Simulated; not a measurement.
Structure of liquid or glassy (it is in mid-quench) In$_{16}$Zn$_{8}$O$_{32}$ (periodic cell): The frame is taken from the quench, at a set temperature of 1667 K (mean kinetic temperature of the ramp that ends there 1742 K), run with the CHGNet potential and a short-range wall. O atoms were pushed apart under 1.9 Å during the dynamics, to hinder bonds among them. The volume is set by the preparation, not predicted. It is a model cell: composition and starting density were chosen by hand, and all elements were melted together. Levels lie close to the Fermi energy in this frame, and no moments were tried. The stretch lasted under a few ps.

```yaml
crystal:
  lattice:
    - [9.35836, 0.00000, 0.00000]
    - [0.00000, 9.35836, 0.00000]
    - [0.00000, 0.00000, 9.35836]
  atoms:
    - { symbol: In, position: [0.61755, 0.17560, 0.56799] }
    - { symbol: In, position: [0.19084, 0.91276, 0.75535] }
    - { symbol: In, position: [0.24134, 0.12984, 0.12099] }
    - { symbol: In, position: [0.93904, 0.01710, 0.56897] }
    - { symbol: In, position: [0.60202, 0.34025, 0.22079] }
    - { symbol: In, position: [0.95733, 0.65147, 0.82823] }
    - { symbol: In, position: [0.69228, 0.67585, 0.08438] }
    - { symbol: In, position: [0.97932, 0.43684, 0.05421] }
    - { symbol: In, position: [0.25905, 0.28919, 0.78781] }
    - { symbol: In, position: [0.82673, 0.70559, 0.42778] }
    - { symbol: In, position: [0.87747, 0.03467, 0.91739] }
    - { symbol: In, position: [0.51110, 0.97899, 0.95360] }
    - { symbol: In, position: [0.62286, 0.34522, 0.88855] }
    - { symbol: In, position: [0.18236, 0.47441, 0.37287] }
    - { symbol: In, position: [0.94087, 0.38430, 0.64628] }
    - { symbol: In, position: [0.11166, 0.79129, 0.14554] }
    - { symbol: Zn, position: [0.27098, 0.15785, 0.41978] }
    - { symbol: Zn, position: [0.93559, 0.09362, 0.25876] }
    - { symbol: Zn, position: [0.44373, 0.76616, 0.29166] }
    - { symbol: Zn, position: [0.65424, 0.80322, 0.72429] }
    - { symbol: Zn, position: [0.35019, 0.50986, 0.11334] }
    - { symbol: Zn, position: [0.61181, 0.01288, 0.23571] }
    - { symbol: Zn, position: [0.51332, 0.49476, 0.54484] }
    - { symbol: Zn, position: [0.37267, 0.66219, 0.82652] }
    - { symbol: O, position: [0.82219, 0.42892, 0.87038] }
    - { symbol: O, position: [0.46062, 0.33269, 0.04282] }
    - { symbol: O, position: [0.48203, 0.53517, 0.32996] }
    - { symbol: O, position: [0.47664, 0.64599, 0.04498] }
    - { symbol: O, position: [0.11493, 0.25530, 0.29900] }
    - { symbol: O, position: [0.95514, 0.86416, 0.76790] }
    - { symbol: O, position: [0.73285, 0.18206, 0.31368] }
    - { symbol: O, position: [0.97822, 0.51146, 0.44920] }
    - { symbol: O, position: [0.16939, 0.00739, 0.57644] }
    - { symbol: O, position: [0.46924, 0.48417, 0.78290] }
    - { symbol: O, position: [0.71727, 0.98779, 0.57742] }
    - { symbol: O, position: [0.91049, 0.18422, 0.70575] }
    - { symbol: O, position: [0.45579, 0.83586, 0.79042] }
    - { symbol: O, position: [0.74505, 0.16685, 0.01998] }
    - { symbol: O, position: [0.95664, 0.87858, 0.37726] }
    - { symbol: O, position: [0.69332, 0.36855, 0.61657] }
    - { symbol: O, position: [0.14614, 0.30358, 0.99100] }
    - { symbol: O, position: [0.10394, 0.49528, 0.76025] }
    - { symbol: O, position: [0.42908, 0.02062, 0.14320] }
    - { symbol: O, position: [0.77726, 0.49399, 0.18615] }
    - { symbol: O, position: [0.31008, 0.06946, 0.87656] }
    - { symbol: O, position: [0.20529, 0.75074, 0.91349] }
    - { symbol: O, position: [0.30240, 0.31283, 0.55062] }
    - { symbol: O, position: [0.74672, 0.67749, 0.61078] }
    - { symbol: O, position: [0.47974, 0.17501, 0.36640] }
    - { symbol: O, position: [0.14487, 0.54689, 0.16018] }
    - { symbol: O, position: [0.52515, 0.16567, 0.76412] }
    - { symbol: O, position: [0.94819, 0.72611, 0.05797] }
    - { symbol: O, position: [0.63937, 0.80378, 0.29130] }
    - { symbol: O, position: [0.69855, 0.86187, 0.94691] }
    - { symbol: O, position: [0.25524, 0.79817, 0.32808] }
    - { symbol: O, position: [0.02310, 0.03277, 0.08490] }
```

These are PBE, scalar-relativistic without spin-orbit coupling (plane waves to 420 eV, PAW) values and carry that method's errors. Sampling: the zone centre alone; Fermi-Dirac width 0.1 eV; no spin polarisation. One k-point is coarse where levels lie close to the Fermi energy, as here: forces can move by some tenths of an eV/Å on a denser mesh.

### Question
What static pressure (without the ions' kinetic part) does the frame have on this sampling and cutoff?

### Answer
-0.62 GPa

### Question
Give the DFT forces beside those of the CHGNet potential, and the mean absolute difference of the components.

### Answer

```tsv
atom	Fx	Fy	Fz	Fx CHGNet	Fy CHGNet	Fz CHGNet
In1	-0.78	-0.53	-1.98	-0.64	-0.36	-1.77
In2	1.86	-1.05	2.72	1.71	-1.16	2.69
In3	-1.20	1.68	-1.67	-1.17	1.77	-1.69
In4	0.16	-1.61	-0.98	0.09	-1.24	-0.83
In5	0.20	0.04	1.20	0.00	0.09	0.96
In6	0.38	0.66	0.39	0.35	0.46	0.36
In7	0.55	0.72	0.64	0.46	0.41	0.65
In8	-1.20	-0.63	0.48	-1.27	-0.43	0.38
In9	1.11	0.53	-0.27	1.39	0.61	-0.52
In10	1.18	0.12	-2.96	1.12	0.33	-2.40
In11	-0.31	-0.65	-1.00	-0.45	-0.23	-1.27
In12	-0.24	0.94	-3.03	-0.13	1.21	-2.99
In13	-0.53	-1.02	-1.64	-0.46	-1.13	-1.62
In14	-0.02	-0.48	0.89	0.08	-0.70	1.04
In15	-1.48	1.65	-0.90	-1.42	1.54	-0.99
In16	4.18	1.33	2.73	4.26	1.27	2.65
Zn17	0.28	-0.58	0.98	0.24	-0.47	1.07
Zn18	-1.12	0.55	0.62	-1.15	0.69	0.56
Zn19	-0.33	-0.77	-0.01	-0.52	-0.97	0.07
Zn20	-0.86	1.54	0.03	-0.96	1.39	-0.09
Zn21	-0.21	-0.63	-0.38	-0.25	-0.61	-0.23
Zn22	0.95	0.95	1.96	0.90	1.10	1.83
Zn23	0.54	-0.90	0.71	0.47	-0.76	0.62
Zn24	0.24	-1.91	1.45	0.21	-1.79	1.19
O25	2.15	2.06	0.54	2.26	1.88	0.58
O26	-0.40	0.03	1.39	-0.47	-0.18	1.44
O27	-0.67	-0.85	1.22	-0.67	-1.06	1.13
O28	0.25	1.08	-0.11	0.48	1.16	0.11
O29	0.56	-1.41	-0.18	0.74	-1.49	-0.34
O30	0.22	1.44	-0.37	0.13	1.34	-0.05
O31	1.76	-1.40	-0.06	1.86	-1.36	0.07
O32	-0.44	0.29	0.84	-0.30	0.25	0.88
O33	-0.30	1.81	-2.43	-0.38	1.81	-2.43
O34	-1.16	0.38	-1.59	-1.20	0.11	-1.61
O35	0.22	-1.64	0.36	0.46	-1.79	0.19
O36	0.60	-1.42	1.09	0.66	-1.48	1.44
O37	0.71	0.64	-1.79	0.75	0.68	-1.59
O38	-1.42	0.64	0.04	-1.33	0.27	0.04
O39	-0.17	0.97	-0.45	-0.28	0.91	-0.49
O40	-0.05	1.60	-0.56	0.03	1.68	-0.67
O41	0.76	-0.77	-0.45	0.72	-0.67	-0.53
O42	-0.19	-0.18	-0.31	-0.40	-0.32	-0.21
O43	-0.37	-0.84	0.95	-0.44	-0.61	0.78
O44	0.21	-0.17	-0.46	0.41	-0.15	-0.67
O45	-1.91	0.93	0.53	-1.96	0.92	0.76
O46	-0.72	0.18	-0.32	-0.93	0.30	-0.24
O47	-0.61	1.57	0.99	-0.75	1.81	1.19
O48	-0.53	-1.62	2.55	-0.40	-1.52	2.43
O49	-0.63	0.04	0.85	-0.47	-0.17	0.36
O50	1.30	0.16	0.57	1.21	-0.04	0.62
O51	-0.03	0.25	1.67	-0.17	0.13	1.77
O52	-5.31	-2.62	-2.82	-5.38	-2.49	-2.83
O53	0.90	0.23	-0.87	1.15	0.35	-0.81
O54	1.00	-0.15	-0.39	1.09	-0.07	-0.31
O55	-0.65	-0.32	-1.11	-0.73	-0.24	-1.28
O56	1.59	-0.85	0.68	1.46	-0.95	0.61
```
(forces in eV/Å)
Mean absolute difference 0.127 eV/Å against an r.m.s. DFT component of 1.22 eV/Å.
